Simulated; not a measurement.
SrCl2, response to strain

The parent structure is SrCl2 in the fluorite structure (space group Fm-3m, No. 225; a = 7.041 Å).

Strains are applied to the cell and any free atomic positions relax.

Calculations: PBE (PAW, spin-orbit coupling left out).

```json
[
 {"change": "base", "width of the top valence band": "1.01 eV", "gap character": "indirect, X → Γ", "band gap": "5.24 eV", "pressure": "0.00 GPa"},
 {"change": "isotropic strain −3.00 %", "width of the top valence band": "1.13 eV", "gap character": "direct at X", "band gap": "5.47 eV", "pressure": "[?]"},
 {"change": "isotropic strain −2.00 %", "width of the top valence band": "1.09 eV", "gap character": "indirect, X → Γ", "band gap": "5.47 eV", "pressure": "2.34 GPa"},
 {"change": "isotropic strain −1.50 %", "width of the top valence band": "1.07 eV", "gap character": "indirect, X → Γ", "band gap": "5.41 eV", "pressure": "1.69 GPa"},
 {"change": "isotropic strain −1.00 %", "width of the top valence band": "1.05 eV", "gap character": "indirect, X → Γ", "band gap": "5.35 eV", "pressure": "1.09 GPa"},
 {"change": "isotropic strain +0.50 %", "width of the top valence band": "0.99 eV", "gap character": "indirect, X → Γ", "band gap": "5.18 eV", "pressure": "-0.48 GPa"},
 {"change": "isotropic strain +1.00 %", "width of the top valence band": "0.97 eV", "gap character": "indirect, X → Γ", "band gap": "5.12 eV", "pressure": "-0.94 GPa"},
 {"change": "isotropic strain +2.00 %", "width of the top valence band": "[?]", "gap character": "indirect, X → Γ", "band gap": "5.01 eV", "pressure": "-1.75 GPa"},
 {"change": "isotropic strain +2.50 %", "width of the top valence band": "0.91 eV", "gap character": "indirect, X → Γ", "band gap": "4.96 eV", "pressure": "-2.11 GPa"},
 {"change": "isotropic strain +3.00 %", "width of the top valence band": "0.90 eV", "gap character": "indirect, X → Γ", "band gap": "4.90 eV", "pressure": "-2.44 GPa"}
]
```

**Question.** Some entries are withheld; estimate them.

**Answer.** 
- isotropic strain −3.00 %, pressure: 3.78 GPa
- isotropic strain +2.00 %, width of the top valence band: 0.93 eV

No phonon test of stability was made.
